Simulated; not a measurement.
OH on the 1x1 (10-10) surface of wurtzite AlN (cut with top plane Al + N), one in a 2x1 cell, started at the site 'top Al #2'

Host crystal: wurtzite AlN, with a band gap (PBE, scalar-relativistic without spin-orbit coupling).

These are r2SCAN, at the PBE geometry (plane waves to 500 eV, PAW) values and carry that method's errors.

Set-up: 34 atoms, 8.9 Å thick at the start under the adsorbate (thin: gaps and levels are the slab's own); mesh 3x4x1; 0.01 eV smearing; dipole correction on; single point; no symmetry held, on the structure that PBE left; spin-polarised, ending with about 1.0 μB a cell; orders that need a larger cell were not tried, no spin-orbit, no U, no dispersion correction. The program's check for a lower electronic state was not made. It is one chosen start, not shown to be the lowest state of the adsorbate.

```yaml
adsorption energy against H2O(g) − ½ H2(g) at the same level: -0.56 eV
change_of_the_step_from_the_bottom_to_the_top_vacuum_level_against_the_clean_slab: 0.84 eV
height of the binding atom over the mean of the top host atoms: 1.861 Å
magnetic_moment_of_the_cell: 1.00 μB
nearest_host_atoms_of_the_binding_atom: Al at 1.72 Å, N at 2.98 Å, N at 3.07 Å
note: in the relaxation the adsorbate left its starting site by 2.7 Å
```

A negative adsorption energy means that the adsorbate is more stable on the surface than in its reference.
